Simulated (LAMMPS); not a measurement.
Melts of Ni (fcc) with 90 % of Ni sites Al cooled to 300 K at several rates.

Level of theory: classical MD, pair style eam/alloy, file NiAlH_jea.eam.alloy; code LAMMPS.

```tsv
cooling rate (K/s)	energy above the crystal	state	density	coordination number of Al by Ni	rough cost
1e+12	-	unclear	2.91 g/cm³ (one sample)	1.05 (counted to 3.50 Å)	18 core-minutes
1e+13	0.015 eV/atom	unclear	2.91 g/cm³ (one sample)	1.08 (counted to 3.50 Å)	7 core-minutes
1e+14	0.018 eV/atom	unclear	2.92 g/cm³ (one sample)	1.10 (counted to 3.50 Å)	5 core-minutes
```

The crystal is the relaxed starting one, a disordered fcc solid solution of the same composition, not the stable phases. A slower quench costs more, but here far less than in proportion to its length; costs are rough.
